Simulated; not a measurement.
Start from InP in the zinc blende structure (space group F-43m, No. 216; a = 5.907 Å). Axes: x, y, z lie along the cube axes.

Structures relaxed with plane-wave PAW DFT at the r2SCAN level (unnamed code 500 eV), no SOC.

Base:

Simulated powder pattern, Co Kα, λ = 1.79026 Å (kinematic, ideal powder, no thermal factors, no anomalous dispersion; the 10 strongest lines at most, above 2 %, up to 2θ = 90°):

```tsv
2θ (°)	I/Imax (%)	hkl
30.43	100	(111)
35.28	25	(200)
50.76	54	(220)
60.34	43	(311)
63.33	6.6	(222)
74.62	8.6	(400)
82.68	18	(331)
85.33	8.7	(420)
```

After one change:

Simulated powder pattern, Co Kα, λ = 1.79026 Å (kinematic, ideal powder, no thermal factors, no anomalous dispersion; the 14 strongest lines at most, above 2 %, up to 2θ = 90°):

```tsv
2θ (°)	I/Imax (%)
30.12	34
30.88	100
35.59	34
50.71	37
51.70	35
60.12	16
61.01	28
61.44	14
64.34	6.4
75.35	11
82.07	5.9
83.23	6.4
84.39	12
85.43	6.0
```

### Question
What was done to the base?
A. uniaxial strain ε_xx = +1.56 %
B. biaxial strain −1.70 %, plane normal [111]
C. isotropic strain +0.69 %
D. biaxial strain −2.22 %, plane normal [001]

### Answer
B, biaxial strain −1.70 %, plane normal [111]. Its volume per atom is 25.15 Å³ against 25.76 Å³, and its space group is R3m (No. 160).

Each relaxation kept the symmetry of its starting cell; stability was not tested.
